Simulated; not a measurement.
Surface: beta-cristobalite SiO2(100) with geminal silanols, 2x2 cell, lowest Si atoms H-capped and held; cell 10.3 x 10.3 Å; in-plane lattice constant set by hand; about 5 Å thick over the host's atoms, 20 atoms held. Level of theory: PBE-D3(BJ) (plane waves to 420 eV, PAW). k mesh 1 x 1 x 1. The slab states were run without spin polarisation. No Hubbard U. Slab thickness, cell and mesh are as stated and are not converged limits. Energies are static: no zero-point or thermal part. Each state was relaxed from one prepared geometry.

One DMZ a cell is brought to beta-cristobalite SiO2(100) with geminal silanols. Relaxed result near the molecule:

| atom | x (Å) | y (Å) | z (Å) |
|---|---|---|---|
| Si(2) | 5.272 | 10.709 | 5.758 |
| O(19) | 5.710 | 6.869 | 4.890 |
| O(40) | 1.493 | 5.142 | 6.618 |
| H(41) | 1.339 | 4.878 | 7.541 |
| O(44) | 4.070 | 11.060 | 6.784 |
| H(45) | 3.133 | 10.809 | 6.607 |
| O(46) | 6.628 | 10.338 | 6.629 |
| H(47) | 6.460 | 9.690 | 7.344 |
| O(48) | 6.630 | 5.177 | 6.606 |
| O(50) | 4.045 | 5.880 | 6.742 |
| H(51) | 3.117 | 5.570 | 6.558 |
| Zn(a0) | 4.070 | 6.811 | 9.032 |
| C(a1) | 2.644 | 5.656 | 9.676 |
| H(a2) | 1.660 | 6.045 | 9.366 |
| H(a3) | 2.765 | 4.635 | 9.280 |
| H(a4) | 2.625 | 5.580 | 10.772 |
| C(a5) | 5.445 | 8.148 | 8.700 |
| H(a6) | 6.115 | 7.786 | 7.906 |
| H(a7) | 4.927 | 9.066 | 8.380 |
| H(a8) | 6.042 | 8.379 | 9.591 |

Q: What is the adsorption energy against the free DMZ and the slab before, and how much of it is dispersion?

A: -0.52 eV (negative: bound); the D3 term gives -0.31 eV of it. Its closest contacts to the rest of the cell: H(a7)...H(47) 1.95 Å, H(a6)...H(47) 2.01 Å, H(a2)...H(41) 2.19 Å.

Here DMZ is dimethylzinc. The cristobalite slab is an idealised model of a hydroxylated silica surface, not a relaxed bulk phase.
